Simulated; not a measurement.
PtS2: point defects

Take a 30-atom supercell of PtS₂ in the CdI2 type structure (space group P-3m1, No. 164; a = 3.5593 Å, c = 4.3847 Å; layered) at its relaxed geometry as the base. At this level the layers collapse onto each other: c comes out far shorter than in real PtS₂, and the cell is metallic, where real PtS₂ is a semiconductor. The defect values belong to this collapsed host.

One neutral defect a cell, atoms relaxed at fixed cell.

The values are results of PBEsol-D3(BJ)/PAW, without spin-orbit coupling, not measurements.

```json
[
 {"change": "perfect supercell", "pressure": "0.0 GPa", "largest displacement of a host atom from its site in the perfect cell": "–"},
 {"change": "Pt vacancy, symmetric start", "pressure": "-1.4 GPa", "largest displacement of a host atom from its site in the perfect cell": "0.36 Å"},
 {"change": "Bi on a Pt site", "pressure": "(withheld)", "largest displacement of a host atom from its site in the perfect cell": "(withheld)"},
 {"change": "Hg on a Pt site", "pressure": "1.9 GPa", "largest displacement of a host atom from its site in the perfect cell": "0.20 Å"}
]
```

Some entries are withheld; estimate them.


- Bi on a Pt site, pressure: 3.6 GPa
- Bi on a Pt site, largest displacement of a host atom from its site in the perfect cell: 0.24 Å

The cell is small, so the values are those of an ordered compound at a high defect concentration; dilute-limit values will differ. Defects with a symmetric start kept the site's symmetry and may sit on a saddle; the others started slightly shaken. All final runs are without spin polarisation.
